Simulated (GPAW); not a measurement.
GPAW run on Cd (C2/m, 2 atoms in the cell): zone-centre phonon calculation.

Computed with PBE, GPAW PAW datasets PBE (gpaw-data 1.0.1) (plane waves; GPAW).

```
CELL_PARAMETERS angstrom
      2.95847     0.00000     0.00000
     -1.47924     2.56211     0.00000
      0.00000     0.00000     5.88593
ATOMIC_POSITIONS crystal
  Cd 0.32897 0.65789 0.25066
  Cd 0.67103 0.34211 0.74934
```

Reference input (self-consistent single point, DFT PBE, plane waves, GPAW PAW datasets PBE (gpaw-data 1.0.1)): mode = pw; ecut = 600 eV; xc = PBE; kpts = 8 8 4; mesh shift (steps) = 0 0 0; occupations.name = methfessel-paxton; occupations.width = 0.2 eV; occupations.order = 1; nbands = -8; convergence.density = 1e-05 e/electron; symmetry.symmorphic = false; symmetry.tolerance = 0.0005. This run's input differs from it in these lines:

```diff
@@ -2,2 +2,3 @@
 from ase.units import GPa
+from ase.vibrations import Vibrations
 from gpaw import GPAW
@@ -12,3 +13,3 @@
 
-calc = GPAW(mode={'name': 'pw', 'ecut': 600},
+calc = GPAW(mode={'name': 'pw', 'ecut': 420},
             xc='PBE',
@@ -18,3 +19,3 @@
             convergence={'density': 1e-05},
-            symmetry={'symmorphic': False, 'tolerance': 0.0005},
+            symmetry={'point_group': False},
             maxiter=150,
@@ -32 +33,6 @@
 
+vib = Vibrations(atoms, delta=0.02)
+vib.run()
+vib.summary()
+frequencies = vib.get_frequencies()
+
```

Output (repeated stretches shortened):

```
     iter     time        total  log10-change:
                         energy   eigst   dens
iter:   1 --:--:--    -1.787050
iter:   2 --:--:--    -1.772649   -2.36  -1.46
iter:   3 --:--:--    -1.787287   -1.74  -1.48
iter:   4 --:--:--    -1.740051   -3.62  -1.96
iter:   5 --:--:--    -1.700539   -2.73  -2.08
iter:   6 --:--:--    -1.698381   -3.83  -2.68
iter:   7 --:--:--    -1.698504c  -5.72  -2.86
iter:   8 --:--:--    -1.697537c  -4.82  -2.84
iter:   9 --:--:--    -1.697503c  -5.64  -3.55
iter:  10 --:--:--    -1.697501c  -6.83  -4.04
iter:  11 --:--:--    -1.697502c  -7.27  -4.19
iter:  12 --:--:--    -1.697502c  -7.91c -4.35
iter:  13 --:--:--    -1.697502c  -7.84c -4.44
iter:  14 --:--:--    -1.697502c  -9.24c -4.68
iter:  15 --:--:--    -1.697502c  -9.70c -4.76
iter:  16 --:--:--    -1.697502c  -9.32c -4.80
iter:  17 --:--:--    -1.697502c  -9.12c -4.86
iter:  18 --:--:--    -1.697502c  -9.17c -4.91
iter:  19 --:--:--    -1.697502c  -9.52c -5.02c
Converged after 19 iterations.

Dipole moment: (-0.000000, -0.000000, -0.000000) |e|*Ang

Energy contributions relative to reference atoms: (reference = -304346.236673)

Kinetic:        +11.453425
Potential:       -8.507943
External:        +0.000000
XC:              -5.031914
Entropy (-ST):   +0.000925
Local:           +0.388313
SIC:             +0.000000
--------------------------
Free energy:     -1.697194
Extrapolated:    -1.697502

Showing only first 2 kpts
 Kpt  Band  Eigenvalues  Occupancy
  0    10     -1.07075    2.00000
  0    11      3.76013    2.00000
  0    12      4.25995    2.00000
  0    13     16.19550    0.00000

  1    10     -0.93659    2.00000
  1    11      1.72632    2.00000
  1    12      6.84954    2.00525
  1    13     13.71173    0.00000

Fermi level: 7.31092

No gap
   [... lines left out ...]
Atomic positions and initial magnetic moments
Free energy:     -1.697148
Fermi level: 7.31087
No gap
Atomic positions and initial magnetic moments
Free energy:     -1.697150
Fermi level: 7.31086
No gap
Atomic positions and initial magnetic moments
Free energy:     -1.696980
   [... lines left out ...]

Fermi level: 7.31086

No gap
No difference between direct/indirect transitions

Forces in eV/Ang:
  0 Cd    0.00004    0.00886    0.01731
  1 Cd   -0.00004   -0.00887   -0.01730

---------------------
  #    meV     cm^-1
---------------------
  0    0.5i      4.3i
  1    0.6       4.7
  2    0.8       6.6
  3    3.5      28.5
  4    4.0      31.9
  5   10.4      84.1
---------------------
Zero-point energy: 0.010 eV
```

The first SCF cycle, at the undisplaced geometry, converged in 19 iterations. GPAW prints stress with tension positive. 

Summary of the result:
| Item | Value |
|---|---|
| Largest force before the finite displacements (vector length) | 0.014 eV/Å |
| Zone-centre frequencies (cm⁻¹; negative means imaginary) | -4, 5, 7, 28, 32, 84 |

The three lowest modes are the acoustic translations, which should be zero: their values, the imaginary one included, are numerical noise and no sign of an instability. The other three are the optical modes.

At such cutoffs GPAW's stress carries a finite-basis (Pulay) error, which enters relaxed cells too; its log prints stress with tension positive.

The starting cell comes from a database of computed structures (which also holds hypothetical and non-ambient phases and stackings), without a prior relaxation at this level. Its atoms were displaced at random from the sites of space group no. 194.

Cost on one core of a shared machine: roughly 5 min.
